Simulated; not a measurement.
1T (CdI2-type) TiBr2 (cell taken from a computed entry), treated with PBE-D3(BJ) (PAW).

What does this level give for the interlayer binding energy and layer repeat distance?


interlayer binding energy: 21.3 meV/Å²
layer repeat distance: 6.582 Å

Note: the magnetic order was assumed, not searched for or taken from measurement; the relaxation could not lower the start's symmetry, so the cell can be a saddle point above a distorted one.

The computed numbers hold no vibrational or temperature effects.

The result took around 8 core-minutes (rough).
